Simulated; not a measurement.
**Response to strain in InSb**

Start from InSb in the zinc blende structure (space group F-43m, No. 216).

```yaml
crystal:
  lattice:
    - [0.00000, 3.25944, 3.25944]
    - [3.25944, 0.00000, 3.25944]
    - [3.25944, 3.25944, 0.00000]
  atoms:
    - { symbol: In, position: [0.00000, 0.00000, 0.00000] }
    - { symbol: Sb, position: [0.25000, 0.25000, 0.25000] }
```

Strains are applied to the cell and any free atomic positions relax.

Level of theory: PBEsol, no SOC.

Candidates:
(a) isotropic strain +0.50 %
(b) isotropic strain −1.50 %
(c) isotropic strain +2.50 %
(d) isotropic strain +3.00 %
(e) isotropic strain +1.00 %

Notes on the quantities. energy relative to the base: free energy F.

Order them by energy relative to the base, highest first.

(d) isotropic strain +3.00 % (+33 meV/atom), (c) isotropic strain +2.50 % (+24 meV/atom), (b) isotropic strain −1.50 % (+9.9 meV/atom), (e) isotropic strain +1.00 % (+4.0 meV/atom), (a) isotropic strain +0.50 % (+1.0 meV/atom)

Whether these cells are dynamically stable was not tested. All final runs are without spin polarisation.
